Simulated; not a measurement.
Consider GaAgSe$_{2}$ in the chalcopyrite structure (space group I-42d, No. 122; a = 5.917 Å, c = 11.103 Å).

The values are results of PBEsol (plane waves to 420 eV, PAW, no spin-orbit coupling), not measurements.

One change was made to it. Results:

| quantity | base | after |
|---|---|---|
| band gap | 0.23 eV | zero |
| volume per atom | 24.29 Å³ | 13.24 Å³ |

What was done to the base?
A) pressure 3 GPa
B) pressure 7 GPa
C) pressure 15 GPa
D) pressure 30 GPa
E) pressure 75 GPa

E, pressure 75 GPa. For comparison, the volume per atom in the other runs: pressure 30 GPa gives 15.56 Å³; pressure 3 GPa gives 23.23 Å³; pressure 15 GPa gives 18.43 Å³; pressure 7 GPa gives 22.12 Å³.

A case with no gap was solved on a k-mesh chosen for an insulator, which is coarse for it. From pressure 15 GPa on, the axis ratios lie over 15 % from the base's, so the cell there is far from its starting form. Load acts through the strain it causes; cell and atoms are relaxed under it. No phonon test of stability was made. No other phases were tried under pressure. All final runs are without spin polarisation. Along this pressure series the structure jumps between pressure 15 GPa and pressure 30 GPa; cells beyond that are another form of it. The zero or small gap of GaAgSe2 can change with the level of theory.

The program is a quantum-chemistry and plane-wave code.
